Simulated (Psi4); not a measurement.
Psi4 1.11, WB97X/def2-tzvp: trisilylamine ([SiH3]N([SiH3])[SiH3]), 13 atoms. The geometry is a generated start, not checked to be a minimum at this level.

```
Item                                                     Result
-------------------------------  ------------------------------
task                                                   gradient
method                                                    wb97x
basis                                                 def2-tzvp
memory                                                     7 GB
scf_type                                           df (default)
guess                            auto, which took SAD (default)
diis_max_vecs                                      10 (default)
scf_initial_accelerator                         adiis (default)
e_convergence                                   1e-08 (default)
d_convergence                                   1e-08 (default)
basis functions (reference run)                             196
grid points (reference run)                             2358399
```

```xyz
13

Si     0.2923     1.6477     0.4649
N      0.0269     0.0345    -0.1442
Si    -1.6049    -0.5060    -0.4441
Si     1.3155    -1.1374    -0.0433
H     -0.6641     2.5291    -0.1999
H      0.0971     1.6993     1.9168
H      1.6657     2.0192     0.1331
H     -2.3371     0.6148    -1.0296
H     -1.5286    -1.6262    -1.3780
H     -2.2475    -0.9312     0.8047
H      1.3731    -1.7304     1.2977
H      1.0462    -2.1718    -1.0390
H      2.5657    -0.4417    -0.3392
```
Charge 0, spin multiplicity 1.

The reference run has dft_radial_points = 200, dft_spherical_points = 974, dft_pruning_scheme = none (default); it is not itself proven converged. One run each, on a shared machine, so no times are given.

Settings tried, all else as in the reference:
- dft_radial_points = 35, dft_spherical_points = 110
- dft_radial_points = 75 (default), dft_spherical_points = 302 (default), dft_pruning_scheme = robust
- dft_radial_points = 75 (default), dft_spherical_points = 434
- dft_radial_points = 75 (default), dft_spherical_points = 302 (default)
- dft_radial_points = 99, dft_spherical_points = 590, dft_pruning_scheme = robust
- dft_radial_points = 150, dft_spherical_points = 770
- dft_radial_points = 99, dft_spherical_points = 590
- dft_radial_points = 50, dft_spherical_points = 194
- dft_radial_points = 25, dft_spherical_points = 50
- dft_radial_points = 99, dft_spherical_points = 590, dft_pruning_scheme = treutler
- dft_radial_points = 75 (default), dft_spherical_points = 302 (default), dft_pruning_scheme = treutler

**Question.** Which settings reproduce the reference to 0.10 meV/atom in energy, 1.0 meV/Å in forces (largest component)?

**Answer.** Within it: dft_radial_points = 150, dft_spherical_points = 770. Outside: dft_radial_points = 99, dft_spherical_points = 590, dft_pruning_scheme = robust; dft_radial_points = 99, dft_spherical_points = 590; dft_radial_points = 75 (default), dft_spherical_points = 434; dft_radial_points = 75 (default), dft_spherical_points = 302 (default); dft_radial_points = 75 (default), dft_spherical_points = 302 (default), dft_pruning_scheme = robust; dft_radial_points = 50, dft_spherical_points = 194; dft_radial_points = 99, dft_spherical_points = 590, dft_pruning_scheme = treutler; dft_radial_points = 75 (default), dft_spherical_points = 302 (default), dft_pruning_scheme = treutler; dft_radial_points = 35, dft_spherical_points = 110; dft_radial_points = 25, dft_spherical_points = 50.

| setting | grid points | energy against the reference | difference in forces (largest component) |
|---|---|---|---|
| the reference | 2358399 | — | — |
| dft_radial_points = 150, dft_spherical_points = 770 | 1406329 | +0.0041 meV/atom | 0.16 meV/Å |
| dft_radial_points = 99, dft_spherical_points = 590, dft_pruning_scheme = robust | 499443 | +0.014 meV/atom | 1.6 meV/Å |
| dft_radial_points = 99, dft_spherical_points = 590 | 713463 | +0.012 meV/atom | 1.7 meV/Å |
| dft_radial_points = 75 (default), dft_spherical_points = 434 | 399770 | +0.13 meV/atom | 1.7 meV/Å |
| dft_radial_points = 75 (default), dft_spherical_points = 302 (default) | 278336 | +0.11 meV/atom | 2.0 meV/Å |
| dft_radial_points = 75 (default), dft_spherical_points = 302 (default), dft_pruning_scheme = robust | 190768 | +0.15 meV/atom | 5.6 meV/Å |
| dft_radial_points = 50, dft_spherical_points = 194 | 121202 | −1.9 meV/atom | 18 meV/Å |
| dft_radial_points = 99, dft_spherical_points = 590, dft_pruning_scheme = treutler | 371835 | −0.20 meV/atom | 29 meV/Å |
| dft_radial_points = 75 (default), dft_spherical_points = 302 (default), dft_pruning_scheme = treutler | 153016 | −0.069 meV/atom | 30 meV/Å |
| dft_radial_points = 35, dft_spherical_points = 110 | 48255 | −7.0 meV/atom | 40 meV/Å |
| dft_radial_points = 25, dft_spherical_points = 50 | 15721 | +20 meV/atom | 140 meV/Å |

Total energies are compared; such shifts often cancel in part in energy differences. The gradients leave out the derivatives of the grid weights. The tolerance is a choice made for this comparison.
